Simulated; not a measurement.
GeTe under load (space group R3m), PBEsol with spin-orbit coupling, rigid bands. Condition of this run: hydrostatic pressure -2 GPa (the target of the relaxation). Band gap 0.37 eV, N_c = 1.28e19 cm⁻³ and N_v = 1.88e19 cm⁻³ at 300 K, conductivity masses along y (a = (2.11, 1.22, 3.61) Å; b = (-2.11, 1.22, 3.61) Å; c = (0.00, -2.43, 3.61) Å) of 0.259 mₑ (electrons) and 0.164 mₑ (holes). Take k_BT = 0.02585 eV.

Question: A film of it is 8 nm thick, with its normal along the direction named. Estimate the confinement energies in an infinite well.

Answer: ħ²π²/(2m t²) = 0.376 eV·nm²/(m/mₑ × t²) gives 22.7 meV for electrons and 35.8 meV for holes, so the gap would widen to about 0.43 eV. Finite barriers and nonparabolic bands lower this, and with several valleys or bands the heaviest mass along the normal sets the lowest level, not this average.

Question: What built-in voltage has an abrupt junction with N_A = 1e17 and N_D = 1e18 cm⁻³, all dopants ionised?

Answer: V_bi = E_g/e − (k_BT/e) ln(N_c N_v/(N_A N_D)) = 0.37 − 0.02585 × 7.79 = 0.17 V, for the computed gap.

Question: What thermal injection velocity √(2k_BT/πm) limits a ballistic channel along the direction named?

Answer: 1.06e7 cm/s for electrons and 1.33e7 cm/s for holes, a ratio of √(m_h/m_e) = 0.796, for dilute carriers.

Rigid bands with the computed gap; masses take one relaxation time for all states.
